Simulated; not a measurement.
Take CaC₂ (space group C2/m, No. 12; a = 7.068 Å, b = 3.777 Å, c = 7.347 Å, α = 90.00°, β = 106.88°, γ = 90.00°; a cell from a computed database, its experimental status unchecked) as the base.

Now apply this change: the cell is scaled by 1.0446 in all directions, atoms relaxed at fixed cell.

Levels (PAW): PBEsol (420 eV, no spin-orbit coupling); r2SCAN (500 eV, no spin-orbit coupling).

The geometry is relaxed with PBEsol.

| Property | Value |
|---|---|
| PBEsol pressure | -5.90 GPa |
| PBEsol gap character | indirect, k = (0.300, 0.400, -0.200) in the run's primitive reciprocal basis → L₂ |
| PBEsol band gap | 2.42 eV |

Question: What does r2SCAN give at this geometry for the pressure, gap character and band gap?

Answer: The pressure rises by 0.47 GPa to -5.43 GPa; the gap character stays indirect, k = (0.300, 0.400, -0.200) in the run's primitive reciprocal basis → L₂; the band gap goes up by 0.47 eV to 2.89 eV.

Single points use the geometry relaxed with PBEsol. Their cutoffs differ, which shifts pressures a little. The cells carry an imposed strain or load. Whether these cells are dynamically stable was not tested.
